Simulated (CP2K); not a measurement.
# A short convergence ladder for KCl (I4mm, 2 atoms in the cell)

```xyz
2
Lattice="4.4344 0.0000 0.0000 2.2172 3.8403 0.0000 2.2172 1.2801 3.6206" Properties=species:S:1:pos:R:3 pbc="T T T"
K      0.0354     0.0204    -0.0289
Cl     4.4344     2.5602     1.8103
```

Base method: PBE, GPW, DZVP-MOLOPT-SR-GTH basis, GTH-PBE potentials (GTH_POTENTIALS) (CP2K).

Base settings: CUTOFF = 500 Ry; REL_CUTOFF = 40 Ry; SMEAR/METHOD = FERMI_DIRAC; ELECTRONIC_TEMPERATURE = 232.09 K; KPOINTS/SCHEME = MONKHORST-PACK 3 3 3; XC_FUNCTIONAL = PBE; K/BASIS_SET = DZVP-MOLOPT-SR-GTH-q9; K/POTENTIAL = GTH-PBE-q9; Cl/BASIS_SET = DZVP-MOLOPT-SR-GTH-q7; Cl/POTENTIAL = GTH-PBE-q7.

**The width of Fermi-Dirac smearing**

The mesh stays at the base's, so the ladder's end is converged at best in this setting alone.

Only quantities that move along the ladder and can be compared are tabulated.

```tsv
ELECTRONIC_TEMPERATURE	free energy less the last step's (meV/atom)	pressure (GPa)
11604.5 K	-90.22	1.99
5802.26 K	-1.46	1.22
2320.9 K	0.00	1.19
1160.45 K	0.00	1.19
```

Widest ELECTRONIC_TEMPERATURE that holds the free energy within 1 meV/atom of the last step, with all finer ones: 2320.9 K; the step before is off by 1.5 meV/atom.

Widest ELECTRONIC_TEMPERATURE that holds the pressure within 0.05 GPa of the last step, with all finer ones: 5802.26 K; the step before is off by 0.80 GPa.

On the base run: the starting cell has typed, rounded lattice constants, without a prior relaxation at this level. Its lattice was rescaled by up to half a per cent. One atom was moved a little off its site on purpose. Values carry the incompleteness of an atom-centred basis.
